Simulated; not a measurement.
Structure of amorphous Si30N40Al (periodic cell): The frame is taken from the quench, at a set temperature of 300 K (mean kinetic temperature of the stretch 328 K), run with the CHGNet potential and a short-range wall. N atoms were pushed apart under 1.9 Å during the dynamics, to hinder bonds among them. The volume is set by the preparation, not predicted. It is a model cell: composition and starting density were chosen by hand, and all elements were melted together. Formal charges leave 3 electrons over. The stretch lasted under a few ps.

```yaml
crystal:
  lattice:
    - [9.27363, 0.00000, 0.00000]
    - [0.00000, 9.27363, 0.00000]
    - [0.00000, 0.00000, 9.27363]
  atoms:
    - { symbol: Si, position: [0.30434, 0.93874, 0.48985] }
    - { symbol: Si, position: [0.54861, 0.03538, 0.67839] }
    - { symbol: Si, position: [0.81670, 0.04692, 0.20499] }
    - { symbol: Si, position: [0.41344, 0.03077, 0.97285] }
    - { symbol: Si, position: [0.38818, 0.51695, 0.45247] }
    - { symbol: Si, position: [0.67642, 0.85146, 0.46852] }
    - { symbol: Si, position: [0.98279, 0.52046, 0.34878] }
    - { symbol: Si, position: [0.76379, 0.38750, 0.14845] }
    - { symbol: Si, position: [0.81728, 0.46582, 0.82979] }
    - { symbol: Si, position: [0.92172, 0.87558, 0.97724] }
    - { symbol: Si, position: [0.51012, 0.59189, 0.14487] }
    - { symbol: Si, position: [0.66995, 0.50464, 0.41909] }
    - { symbol: Si, position: [0.62641, 0.29984, 0.62669] }
    - { symbol: Si, position: [0.46798, 0.78136, 0.90594] }
    - { symbol: Si, position: [0.07125, 0.15743, 0.41442] }
    - { symbol: Si, position: [0.39718, 0.21894, 0.43138] }
    - { symbol: Si, position: [0.15010, 0.72209, 0.52530] }
    - { symbol: Si, position: [0.60884, 0.58848, 0.68445] }
    - { symbol: Si, position: [0.23691, 0.43416, 0.19320] }
    - { symbol: Si, position: [0.05017, 0.43132, 0.93881] }
    - { symbol: Si, position: [0.17775, 0.93521, 0.81387] }
    - { symbol: Si, position: [0.85261, 0.70797, 0.60542] }
    - { symbol: Si, position: [0.87389, 0.03375, 0.68328] }
    - { symbol: Si, position: [0.51708, 0.38216, 0.92727] }
    - { symbol: Si, position: [0.17968, 0.67011, 0.05185] }
    - { symbol: Si, position: [0.94588, 0.32059, 0.58726] }
    - { symbol: Si, position: [0.29795, 0.55612, 0.75583] }
    - { symbol: Si, position: [0.62410, 0.88662, 0.14300] }
    - { symbol: Si, position: [0.28914, 0.25671, 0.93327] }
    - { symbol: Si, position: [0.11114, 0.91278, 0.24175] }
    - { symbol: N, position: [0.71049, 0.12571, 0.70581] }
    - { symbol: N, position: [0.46163, 0.21769, 0.99588] }
    - { symbol: N, position: [0.20417, 0.82159, 0.37313] }
    - { symbol: N, position: [0.98948, 0.94807, 0.81884] }
    - { symbol: N, position: [0.10251, 0.55362, 0.21331] }
    - { symbol: N, position: [0.72510, 0.90370, 0.29568] }
    - { symbol: N, position: [0.77256, 0.95892, 0.03904] }
    - { symbol: N, position: [0.47410, 0.99501, 0.14777] }
    - { symbol: N, position: [0.69103, 0.66957, 0.52039] }
    - { symbol: N, position: [0.57059, 0.73644, 0.05728] }
    - { symbol: N, position: [0.80564, 0.50136, 0.29248] }
    - { symbol: N, position: [0.26271, 0.57639, 0.57750] }
    - { symbol: N, position: [0.04350, 0.81429, 0.10251] }
    - { symbol: N, position: [0.79969, 0.63181, 0.76160] }
    - { symbol: N, position: [0.87395, 0.42742, 0.01012] }
    - { symbol: N, position: [0.03930, 0.35296, 0.42915] }
    - { symbol: N, position: [0.97690, 0.38205, 0.75906] }
    - { symbol: N, position: [0.34270, 0.37515, 0.33675] }
    - { symbol: N, position: [0.59424, 0.43638, 0.09266] }
    - { symbol: N, position: [0.46369, 0.65117, 0.77558] }
    - { symbol: N, position: [0.99941, 0.05265, 0.26540] }
    - { symbol: N, position: [0.52509, 0.94793, 0.84296] }
    - { symbol: N, position: [0.82071, 0.88425, 0.58682] }
    - { symbol: N, position: [0.25016, 0.11130, 0.42664] }
    - { symbol: N, position: [0.77154, 0.36135, 0.53268] }
    - { symbol: N, position: [0.28448, 0.81973, 0.95193] }
    - { symbol: N, position: [0.73318, 0.20883, 0.19948] }
    - { symbol: N, position: [0.14356, 0.58808, 0.89142] }
    - { symbol: N, position: [0.47679, 0.19683, 0.59563] }
    - { symbol: N, position: [0.97715, 0.13936, 0.58065] }
    - { symbol: N, position: [0.64727, 0.40857, 0.79787] }
    - { symbol: N, position: [0.33323, 0.56515, 0.10165] }
    - { symbol: N, position: [0.26106, 0.08664, 0.86133] }
    - { symbol: N, position: [0.52232, 0.59793, 0.33070] }
    - { symbol: N, position: [0.52423, 0.45327, 0.55413] }
    - { symbol: N, position: [0.98979, 0.63983, 0.48771] }
    - { symbol: N, position: [0.35444, 0.39138, 0.82461] }
    - { symbol: N, position: [0.16352, 0.31658, 0.04571] }
    - { symbol: N, position: [0.50344, 0.92121, 0.52390] }
    - { symbol: N, position: [0.21455, 0.86786, 0.63992] }
    - { symbol: Al, position: [0.52667, 0.19474, 0.19222] }
```

Method: PBE, scalar-relativistic without spin-orbit coupling (plane waves to 420 eV, PAW). Sampling: the zone centre alone; Fermi-Dirac width 0.02 eV; collinear spin, started from a total moment of 1 μB (at the end a net moment of 1.0 μB).

Q: What static pressure (without the ions' kinetic part) does the frame have on this sampling and cutoff?

A: 4.92 GPa

Q: List the forces that the calculation returns.

A: 
| atom | Fx | Fy | Fz |
|---|---|---|---|
| Si1 | 1.37 | 0.03 | -0.37 |
| Si2 | 0.27 | 0.12 | -0.73 |
| Si3 | 0.88 | 0.67 | 0.59 |
| Si4 | 0.44 | -0.92 | -0.14 |
| Si5 | 0.57 | 0.35 | -2.36 |
| Si6 | -1.94 | 1.44 | -0.87 |
| Si7 | -0.08 | -2.39 | -1.10 |
| Si8 | 0.78 | -0.50 | 1.03 |
| Si9 | 2.33 | -1.49 | 1.24 |
| Si10 | -0.54 | -0.26 | -0.28 |
| Si11 | -1.36 | -0.55 | 2.32 |
| Si12 | 0.45 | 0.40 | 0.86 |
| Si13 | 1.12 | -1.08 | 1.38 |
| Si14 | -1.04 | 0.14 | -0.81 |
| Si15 | -1.72 | 1.67 | 0.50 |
| Si16 | 1.58 | -0.37 | -2.75 |
| Si17 | 1.33 | 0.01 | 0.08 |
| Si18 | 0.89 | -1.05 | -0.11 |
| Si19 | 0.14 | -0.63 | -0.61 |
| Si20 | -0.51 | -1.50 | -0.36 |
| Si21 | 0.59 | -1.87 | 0.02 |
| Si22 | 1.24 | -1.25 | -0.65 |
| Si23 | -0.94 | -0.38 | 0.10 |
| Si24 | 0.16 | -0.06 | -0.36 |
| Si25 | 1.03 | 2.22 | 0.76 |
| Si26 | -0.63 | 0.39 | -0.30 |
| Si27 | -0.28 | -0.38 | 2.70 |
| Si28 | -0.73 | 0.62 | -0.96 |
| Si29 | -1.23 | -0.92 | -2.31 |
| Si30 | 0.92 | -0.77 | -1.08 |
| N31 | 0.09 | -0.23 | -0.42 |
| N32 | -0.15 | -0.13 | 0.65 |
| N33 | 0.86 | -0.05 | 0.88 |
| N34 | -0.49 | -0.23 | 1.05 |
| N35 | -1.19 | 0.47 | -0.16 |
| N36 | -0.38 | -0.25 | 1.47 |
| N37 | 0.70 | 0.39 | 0.72 |
| N38 | 0.24 | 0.34 | -0.50 |
| N39 | 0.04 | -0.31 | 0.04 |
| N40 | 0.12 | -0.17 | -1.39 |
| N41 | -0.03 | 0.24 | -1.26 |
| N42 | -0.68 | 0.79 | -1.30 |
| N43 | 0.64 | -0.86 | -0.78 |
| N44 | -1.53 | 0.50 | 0.39 |
| N45 | 1.31 | 0.99 | -2.57 |
| N46 | 0.70 | -0.81 | -0.79 |
| N47 | -0.64 | 0.63 | 1.42 |
| N48 | -1.80 | 1.02 | 0.48 |
| N49 | -0.96 | 0.17 | -1.11 |
| N50 | -0.15 | 0.45 | 0.57 |
| N51 | -0.68 | 1.66 | 1.63 |
| N52 | -0.93 | -0.27 | -0.08 |
| N53 | -0.25 | 0.93 | -0.09 |
| N54 | -0.44 | -2.11 | 0.74 |
| N55 | -1.00 | 1.36 | 0.32 |
| N56 | 0.11 | 0.54 | -0.75 |
| N57 | 0.19 | 0.75 | -0.23 |
| N58 | -0.57 | -0.78 | -2.00 |
| N59 | -0.34 | -1.08 | 1.76 |
| N60 | 1.58 | -0.23 | -1.22 |
| N61 | -1.28 | -0.50 | -0.81 |
| N62 | 1.18 | 0.39 | -0.11 |
| N63 | 0.93 | 1.63 | 1.50 |
| N64 | -0.74 | -0.20 | -0.16 |
| N65 | 1.89 | 1.13 | 1.18 |
| N66 | -1.22 | 2.20 | 2.62 |
| N67 | 0.57 | 0.61 | -0.07 |
| N68 | -0.54 | 0.91 | 1.49 |
| N69 | -0.14 | -0.08 | 0.42 |
| N70 | -0.88 | -0.31 | -0.12 |
| Al71 | 0.79 | -1.18 | 1.16 |
(forces in eV/Å)
